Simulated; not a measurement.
(MgTe)4/(CdTe)2 zinc blende (110) superlattice on MgTe (MgTe held in this type, which need not be the stable form), space group Pmn2_1.

The geometry comes from a PBE relaxation.

```yaml
crystal:
  lattice:
    - [4.60327, 0.00000, 0.00000]
    - [0.00000, 6.51000, 0.00000]
    - [0.00000, 0.00000, 13.94292]
  atoms:
    - { symbol: Mg, position: [0.00000, 0.99957, 0.00015] }
    - { symbol: Te, position: [0.50000, 0.24704, 0.00138] }
    - { symbol: Mg, position: [0.50000, 0.49945, 0.16537] }
    - { symbol: Te, position: [0.00000, 0.74876, 0.16499] }
    - { symbol: Mg, position: [0.00000, 0.99945, 0.32989] }
    - { symbol: Te, position: [0.50000, 0.24876, 0.33027] }
    - { symbol: Mg, position: [0.50000, 0.49957, 0.49511] }
    - { symbol: Te, position: [0.00000, 0.74704, 0.49387] }
    - { symbol: Cd, position: [0.00000, 0.99852, 0.66227] }
    - { symbol: Te, position: [0.50000, 0.25666, 0.66174] }
    - { symbol: Cd, position: [0.50000, 0.49852, 0.83299] }
    - { symbol: Te, position: [0.00000, 0.75666, 0.83351] }
```

Calculation: HSE06 (plane waves to 420 eV, PAW). Spin–orbit coupling is left out; with elements this heavy it can move edges by tenths of an eV. Its k-point mesh 4×3×1, Fermi–Dirac width 0.01 eV. HSE06 ran on meshes of its own (4×3×1); its edges and gaps are taken over the mesh and over extra points off it, mostly where PBE has its edges.

Question: List the levels next to the gap at (0.000, 0.000, 0.500) of this cell's own (folded) zone, from the top of the valence band (the table ends after a fixed count of bands, which can cut a degenerate set).

Answer: 
| band | E − E_v (eV) |
|---|---|
| v4 | -0.606 |
| v3 | -0.397 |
| v2 | -0.319 |
| v1 | 0.000 |
| c1 | 2.931 |
| c2 | 3.460 |
| c3 | 3.586 |
| c4 | 3.801 |
